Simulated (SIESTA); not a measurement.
## Several settings converged on Be (P-3m1, 2 atoms in the cell)

```yaml
crystal:
  lattice:
    - [1.13928, -1.97328, 0.00000]
    - [1.13928, 1.97328, 0.00000]
    - [0.00000, 0.00000, 3.56210]
  atoms:
    - { symbol: Be, position: [0.33333, 0.66667, 0.26404] }
    - { symbol: Be, position: [0.66667, 0.33333, 0.75000] }
```

Base method: GGA PBE, numerical atomic orbitals DZP, PseudoDojo PBE standard norm-conserving potentials (rewritten from UPF to PSML) in SIESTA.

Base settings: XC.functional = GGA; XC.authors = PBE; potentials = PseudoDojo PBE standard; PAO.BasisSize = DZP; PAO.EnergyShift = 0.005 Ry; MeshCutoff = 300 Ry; kgrid.MonkhorstPack = 14 14 8; OccupationFunction = FD; ElectronicTemperature = 1160.45 K; PAO.Polarization.NonPerturbative = true.

Core times come from one kind of shared machine, to one figure; runs under 30 s give none.

**The k-point mesh at a smearing width of 0.05 eV**

In this ladder: ElectronicTemperature = 580.23 K.

The second cell is the first with its lattice scaled by 0.98.

Only quantities that move along the ladder and can be compared are tabulated.

```tsv
kgrid.MonkhorstPack	free energy less the last step's (meV/atom)	energy of the compressed cell less the first (meV/atom)	pressure (GPa)	largest difference of a force vector from the last step's (eV/Å)	core time / last (rough)
6 6 3	48.19	13.31	0.11	0.034	–
7 7 4	61.75	12.57	-0.06	0.016	–
8 8 5	8.56	12.18	-0.17	0.007	–
10 10 6	11.60	12.67	0.00	0.011	–
12 12 7	-4.91	11.14	-0.47	0.005	–
15 15 8	1.31	11.16	-0.45	0.004	–
18 18 10	1.90	11.29	-0.42	0.002	0.3
22 22 12	-0.09	11.24	-0.43	0.000	0.4
32 32 18	0.00	11.29	-0.41	0.000	1
```

Coarsest kgrid.MonkhorstPack that holds the energy of the compressed cell less the first within 0.5 meV/atom of the last step, with all finer ones: 12 12 7; the step before is off by 1.4 meV/atom.

Coarsest kgrid.MonkhorstPack that holds the pressure within 0.1 GPa of the last step, with all finer ones: 12 12 7; the step before is off by 0.41 GPa.

Coarsest kgrid.MonkhorstPack that holds the free energy within 0.5 meV/atom of the last step, with all finer ones: 22 22 12, at about 0.4 of the last step's time; the step before is off by 1.9 meV/atom.

The energy difference between the two cells stays within 1 meV/atom of the last step's from 12 12 7 on, the total only from 22 22 12 on: much of the error is common to both cells and cancels.

**The width of Fermi-Dirac smearing**

In this ladder: kgrid.MonkhorstPack = 23 23 13.

Narrow widths need finer meshes than wide ones, so the last steps can hold mesh noise.

Only quantities that move along the ladder and can be compared are tabulated; pressure and forces are left out, as mesh noise rules them at narrow widths.

| ElectronicTemperature | free energy less the last step's (meV/atom) | core time / last (rough) |
|---|---|---|
| 11604.5 K | -210.32 | 0.8 |
| 5802.26 K | -33.92 | 1 |
| 3481.36 K | -9.14 | 1.0 |
| 2320.9 K | -3.34 | 1 |
| 1160.45 K | -0.53 | 0.9 |
| 580.23 K | 0.00 | 1 |

Widest ElectronicTemperature that holds the free energy within 2 meV/atom of the last step, with all finer ones: 1160.45 K; the step before is off by 3.3 meV/atom.

**The width of Methfessel-Paxton smearing**

In this ladder: kgrid.MonkhorstPack = 23 23 13; OccupationFunction = MP; OccupationMPOrder = 1.

Narrow widths need finer meshes than wide ones, so the last steps can hold mesh noise.

Only quantities that move along the ladder and can be compared are tabulated; pressure and forces are left out, as mesh noise rules them at narrow widths.

```csv
ElectronicTemperature,free energy less the last step's (meV/atom),core time / last (rough)
11604.5 K,3.98,1
5802.26 K,0.70,1
3481.36 K,0.21,1.0
2320.9 K,0.07,1
1160.45 K,0.01,1
580.23 K,0.00,1
```

Widest ElectronicTemperature that holds the free energy within 0.5 meV/atom of the last step, with all finer ones: 3481.36 K; the step before is off by 0.70 meV/atom.

On the base run: the starting cell has typed, rounded lattice constants, without a prior relaxation at this level. Its lattice was rescaled by up to half a per cent. One atom was moved a little off its site on purpose. Values carry the incompleteness of an atom-centred basis.

Left out of this page: 4 runs of the series outside the window shown, repeating another row's setting, or not comparable.
